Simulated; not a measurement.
## What S on a Ge site (antisite), symmetric start does to GeS

Take an 8-atom supercell of GeS in the GeS type structure (space group Pnma, No. 62; a = 10.661 Å, b = 3.681 Å, c = 4.356 Å; layered, stacked along the Cartesian x axis) at its relaxed geometry as the base.

Modification: one Ge atom is replaced by S, atoms relaxed at fixed cell.

Computed with plane-wave PAW DFT at the PBE-D3(BJ) level (unnamed code 420 eV), spin-orbit coupling left out. Settings: 3×7×6 k-points, 0.01 eV Fermi–Dirac smearing.

```json
[
 {"quantity": "pressure", "base": "0.0 GPa", "changed": "-1.3 GPa", "shift": "-1.3 GPa"},
 {"quantity": "energy gained by relaxation", "base": "–", "changed": "0.76 eV", "shift": "–"},
 {"quantity": "distance from the substituted S to its nearest S neighbour", "base": "–", "changed": "2.08 Å", "shift": "–"}
]
```

Cost of the whole job for the changed cell (relaxation, final SCF and bands): very roughly 4 core-minutes.

In so small a cell the defect repeats every few ångströms: this is an ordered compound, not a dilute defect. The mesh was chosen for an insulator and is coarse for the gapless case. The defect started on the symmetric site and kept its symmetry, so it may sit on a saddle. Seeded moments were not kept for S on a Ge site (antisite). The defect cell is spin-polarised and ends with 0.0 μB. The program warned that a D3 coordination switch lies within reach, so dispersion energies are less smooth here.
